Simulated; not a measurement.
Step 9 of a relaxation of a melt-quenched model of amorphous Hf₁₈O₃₆Cu. It is a model cell: composition and starting density were chosen by hand, and all elements were melted together.

```
CuHf18O36
1.0
    8.89083     0.10455    -0.35260
    0.10455     8.98869    -0.15132
   -0.35260    -0.15132     8.83096
Hf O Cu
18 36 1
Direct
  0.01648   0.63278   0.47752
  0.03232   0.46773   0.13639
  0.70227   0.90723   0.56172
  0.83708   0.13273   0.25159
  0.43657   0.31989   0.09410
  0.45222   0.00279   0.27243
  0.45084   0.14952   0.68492
  0.08742   0.84752   0.08919
  0.63189   0.97487   0.95291
  0.73398   0.71666   0.19151
  0.18256   0.29068   0.45517
  0.19388   0.46178   0.82079
  0.76658   0.28202   0.82484
  0.20363   0.88310   0.71464
  0.86257   0.64209   0.85237
  0.63568   0.43164   0.43400
  0.36818   0.66385   0.36812
  0.50272   0.63704   0.80475
  0.48455   0.51145   0.24470
  0.79862   0.14580   0.01837
  0.70045   0.29628   0.59729
  0.96426   0.40155   0.86602
  0.48708   0.57311   0.54958
  0.27468   0.66867   0.75690
  0.78728   0.58998   0.40919
  0.54495   0.24072   0.88547
  0.81016   0.53163   0.07893
  0.64084   0.26947   0.26295
  0.67870   0.95934   0.19552
  0.96662   0.74364   0.67261
  0.03121   0.02214   0.21106
  0.21929   0.08623   0.59745
  0.98070   0.70143   0.24898
  0.06540   0.44881   0.59443
  0.97691   0.31541   0.29432
  0.85782   0.99494   0.45132
  0.68153   0.77061   0.74166
  0.56545   0.79850   0.37380
  0.52766   0.04983   0.49643
  0.42445   0.94492   0.78401
  0.32336   0.33911   0.65868
  0.44864   0.08318   0.06667
  0.19556   0.77986   0.48819
  0.20755   0.34917   0.04020
  0.29948   0.83706   0.21501
  0.11501   0.94578   0.89948
  0.84635   0.82065   0.00744
  0.68581   0.49836   0.80997
  0.33920   0.21524   0.31341
  0.08700   0.63054   0.97538
  0.41059   0.48457   0.93261
  0.18877   0.50954   0.33730
  0.70158   0.05676   0.74493
  0.56628   0.75308   0.00927
  0.10190   0.99552   0.42618
```

Method: PBE, scalar-relativistic without spin-orbit coupling (plane waves to 420 eV, PAW). Sampling: the zone centre alone; Fermi-Dirac width 0.02 eV; collinear spin, started from a total moment of 1 μB (at the end a net moment of 1.0 μB).

Question: List the forces that the calculation returns.

Answer: 
| atom | Fx | Fy | Fz |
|---|---|---|---|
| Hf1 | -0.07 | 0.05 | -0.08 |
| Hf2 | -0.06 | 0.02 | 0.05 |
| Hf3 | 0.05 | -0.08 | -0.06 |
| Hf4 | -0.02 | -0.05 | 0.05 |
| Hf5 | 0.00 | -0.06 | 0.07 |
| Hf6 | 0.02 | -0.01 | -0.04 |
| Hf7 | 0.06 | -0.06 | -0.14 |
| Hf8 | -0.08 | 0.04 | 0.15 |
| Hf9 | 0.04 | -0.07 | 0.04 |
| Hf10 | 0.02 | -0.02 | 0.04 |
| Hf11 | -0.14 | -0.01 | -0.07 |
| Hf12 | -0.06 | 0.05 | -0.02 |
| Hf13 | 0.09 | -0.04 | 0.04 |
| Hf14 | 0.01 | 0.05 | -0.02 |
| Hf15 | -0.02 | 0.11 | 0.02 |
| Hf16 | 0.08 | 0.02 | -0.04 |
| Hf17 | -0.01 | 0.01 | 0.04 |
| Hf18 | -0.01 | 0.22 | 0.01 |
| O19 | -0.01 | 0.01 | 0.01 |
| O20 | 0.00 | 0.09 | -0.13 |
| O21 | -0.21 | 0.02 | 0.13 |
| O22 | 0.02 | -0.03 | -0.01 |
| O23 | 0.00 | -0.02 | 0.01 |
| O24 | -0.03 | -0.03 | 0.03 |
| O25 | -0.04 | -0.08 | 0.01 |
| O26 | -0.03 | 0.04 | -0.07 |
| O27 | 0.04 | -0.05 | -0.02 |
| O28 | -0.02 | 0.06 | 0.06 |
| O29 | -0.01 | 0.00 | 0.00 |
| O30 | -0.02 | 0.01 | 0.05 |
| O31 | 0.15 | -0.03 | 0.19 |
| O32 | 0.20 | 0.13 | 0.18 |
| O33 | 0.01 | 0.00 | 0.02 |
| O34 | 0.02 | -0.07 | 0.03 |
| O35 | -0.01 | 0.02 | 0.04 |
| O36 | 0.03 | 0.03 | 0.02 |
| O37 | -0.02 | -0.09 | 0.04 |
| O38 | -0.04 | -0.02 | -0.07 |
| O39 | -0.08 | 0.00 | 0.07 |
| O40 | -0.05 | -0.01 | -0.03 |
| O41 | 0.00 | -0.03 | 0.07 |
| O42 | -0.05 | 0.05 | -0.04 |
| O43 | 0.09 | -0.06 | 0.12 |
| O44 | 0.01 | 0.00 | 0.01 |
| O45 | 0.03 | 0.01 | -0.06 |
| O46 | 0.07 | -0.05 | -0.12 |
| O47 | 0.05 | -0.01 | -0.05 |
| O48 | 0.06 | -0.09 | -0.06 |
| O49 | 0.05 | 0.00 | 0.00 |
| O50 | 0.03 | -0.02 | -0.03 |
| O51 | 0.03 | 0.01 | 0.02 |
| O52 | 0.06 | -0.03 | -0.01 |
| O53 | 0.12 | 0.10 | 0.02 |
| O54 | -0.03 | -0.04 | -0.05 |
| Cu55 | -0.30 | 0.00 | -0.41 |
(forces in eV/Å)
